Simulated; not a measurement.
System: zinc-blende TlBr (model structure). Method: PBE (PAW).

Run with plane-wave cutoff 500 eV, 10×10×10 k mesh, Fermi–Dirac smearing 0.05 eV, scalar-relativistic PAW data made under PBE.

Cell (relaxed at this level):

Space group F-43m (No. 216); a = b = c = 7.498 Å, α = β = γ = 90.00°

| atom | site | symmetry | x | y | z |
|---|---|---|---|---|---|
| Tl | 4a | -43m | 0.0000 | 0.0000 | 0.0000 |
| Br | 4d | -43m | 0.7500 | 0.7500 | 0.7500 |
(The calculation used a cell of 2 atoms; values per cell refer to that cell.)

Task: Give the computed band gap.

Result: 
- band gap: 2.96 eV (on the SCF k mesh)

Note: the relaxation could raise the start's symmetry but not lower it, so the cell can be a saddle point.

Spin–orbit coupling is not included; with these elements it can move the gap by several tenths of an eV or more.

Computed values are for the static lattice.

A model structure was made by putting elements into a prototype or built by hand; it is no filed structure, need not be a known phase, and can be a saddle point held by its symmetry.
